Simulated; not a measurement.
A geometry from early in the relaxation of S on the 1x1 (111) surface of rock-salt TiN (cut with top plane Ti), one in a 2x2 cell, started at the site 'over N at depth 1.1 Å'.

Host crystal: rock-salt TiN, a metal or without a clear band gap (PBE).

```yaml
crystal:
  lattice:
    - [6.00603, 0.00000, 0.00000]
    - [-3.00301, 5.20137, 0.00000]
    - [0.00000, 0.00000, 26.50000]
  atoms:
    - { symbol: Ti, position: [0.16667, 0.33333, 0.36455] }
    - { symbol: Ti, position: [0.16667, 0.83333, 0.36455] }
    - { symbol: Ti, position: [0.66667, 0.33333, 0.36455] }
    - { symbol: Ti, position: [0.66667, 0.83333, 0.36455] }
    - { symbol: N, position: [0.00000, 0.00000, 0.40645] }
    - { symbol: N, position: [0.00000, 0.50000, 0.40645] }
    - { symbol: N, position: [0.50000, 0.00000, 0.40645] }
    - { symbol: N, position: [0.50000, 0.50000, 0.40645] }
    - { symbol: Ti, position: [0.33333, 0.16667, 0.45252] }
    - { symbol: Ti, position: [0.33333, 0.66667, 0.45252] }
    - { symbol: Ti, position: [0.83333, 0.16667, 0.45252] }
    - { symbol: Ti, position: [0.83333, 0.66667, 0.45252] }
    - { symbol: N, position: [0.16673, 0.33327, 0.50016] }
    - { symbol: N, position: [0.16673, 0.83346, 0.50016] }
    - { symbol: N, position: [0.66654, 0.33327, 0.50016] }
    - { symbol: N, position: [0.66667, 0.83333, 0.49995] }
    - { symbol: Ti, position: [0.99820, 0.99910, 0.54768] }
    - { symbol: Ti, position: [0.00000, 0.50000, 0.54786] }
    - { symbol: Ti, position: [0.50090, 0.99910, 0.54768] }
    - { symbol: Ti, position: [0.50090, 0.50180, 0.54768] }
    - { symbol: N, position: [0.33333, 0.16667, 0.59338] }
    - { symbol: N, position: [0.33352, 0.66676, 0.59418] }
    - { symbol: N, position: [0.83324, 0.16648, 0.59418] }
    - { symbol: N, position: [0.83324, 0.66676, 0.59418] }
    - { symbol: Ti, position: [0.16786, 0.33214, 0.63663] }
    - { symbol: Ti, position: [0.16786, 0.83571, 0.63663] }
    - { symbol: Ti, position: [0.66428, 0.33214, 0.63663] }
    - { symbol: Ti, position: [0.66667, 0.83333, 0.63571] }
    - { symbol: S, position: [0.33333, 0.16667, 0.70716] }
```

Slab: 29 atoms, 7.2 Å thick at the start under the adsorbate (thin: gaps and levels are the slab's own); k 5x5x1, smearing 0.1 eV, dipole-corrected; one frame; start symmetry kept, larger cells not searched; no spin, no spin-orbit, no U, no dispersion correction.

### Question
Which of the free atoms feel forces over three tenths of the largest in PBE, and what are they? Held atoms (counted from 1): 1, 2, 3, 4, 5, 6, 7, 8, 9, 10, 11, 12.

### Answer


```
atom  Fx (eV/Å)     Fy     Fz
----  ---------  -----  -----
S29        0.00   0.00  -1.38
N21        0.00   0.00  -0.50
Ti25       0.23  -0.13   0.41
Ti26       0.00   0.27   0.41
Ti27      -0.23  -0.13   0.41
```
